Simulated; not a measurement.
Start from TiTe2 in the CdI2 type structure (space group P-3m1, No. 164; a = 3.6973 Å, c = 6.3840 Å; layered, stacked along the Cartesian z axis).

Structures relaxed with PBE-D3(BJ), no SOC.

Base:

Simulated powder pattern, Cu Kα1, λ = 1.54056 Å (kinematic, ideal powder, no thermal factors, no anomalous dispersion; the 8 strongest lines at most, above 2 %, up to 2θ = 90°):

```
2θ (°)  I/Imax (%)    hkl
------  ----------  -----
27.93           16  (002)
31.22          100  (011)
39.84           32  (102)
49.25           24  (110)
51.52           19  (013)
57.57           13  (112)
59.48           15  (201)
80.75           13  (121)
```

After one change:

Simulated powder pattern, Cu Kα1, λ = 1.54056 Å (kinematic, ideal powder, no thermal factors, no anomalous dispersion; the 8 strongest lines at most, above 2 %, up to 2θ = 90°):

```json
[
 {"2θ (°)": "28.13", "I/Imax (%)": "16"},
 {"2θ (°)": "31.39", "I/Imax (%)": "100"},
 {"2θ (°)": "40.09", "I/Imax (%)": "32"},
 {"2θ (°)": "49.50", "I/Imax (%)": "24"},
 {"2θ (°)": "51.87", "I/Imax (%)": "18"},
 {"2θ (°)": "57.90", "I/Imax (%)": "13"},
 {"2θ (°)": "59.79", "I/Imax (%)": "15"},
 {"2θ (°)": "81.22", "I/Imax (%)": "13"}
]
```

Which change produced these results?
A. pressure 1.5 GPa
B. pressure −2 GPa
C. pressure 0.7 GPa
D. pressure 3 GPa

C, pressure 0.7 GPa. Its volume per atom is 24.78 Å³ against 25.19 Å³, and its space group is P-3m1 (No. 164).

Load acts through the strain it causes; cell and atoms are relaxed under it. Whether these cells are dynamically stable was not tested. All final runs are without spin polarisation.
